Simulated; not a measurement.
KNbO3 under load (space group P4/mmm: the non-polar cubic perovskite strained by the load, not the ferroelectric orthorhombic phase that is stable at room temperature), PBEsol with spin-orbit coupling, rigid bands. Condition of this run: biaxial stress xx = yy = 1 GPa (compression positive) (the target of the relaxation). Band gap 1.49 eV, N_c = 2.60e19 cm⁻³ and N_v = 4.02e20 cm⁻³ at 300 K, conductivity masses along y (a = (3.98, 0.00, 0.00) Å; b = (0.00, 3.98, 0.00) Å; c = (0.00, 0.00, 3.99) Å) of 0.459 mₑ (electrons) and 2.06 mₑ (holes). Take k_BT = 0.02585 eV.

What thermal injection velocity √(2k_BT/πm) limits a ballistic channel along the direction named?

7.94e6 cm/s for electrons and 3.75e6 cm/s for holes, a ratio of √(m_h/m_e) = 2.12, for dilute carriers.

What built-in voltage has an abrupt junction with N_A = 1e17 and N_D = 1e18 cm⁻³, all dopants ionised?

V_bi = E_g/e − (k_BT/e) ln(N_c N_v/(N_A N_D)) = 1.49 − 0.02585 × 11.56 = 1.19 V, for the computed gap.

Find the intrinsic carrier density and the intrinsic Fermi level.

n_i = √(N_c N_v) exp(−E_g/2k_BT) = 1.02e20 × exp(−28.82) = 3.1e7 cm⁻³. The level lies (k_BT/2) ln(N_v/N_c) = 35 meV from mid-gap (positive towards the conduction band). Each 0.1 eV added to the gap lowers n_i by a factor of 6.9.

Rigid bands with the computed gap, which PBEsol typically puts too low, so that the real n_i would be far smaller; masses take one relaxation time for all states.
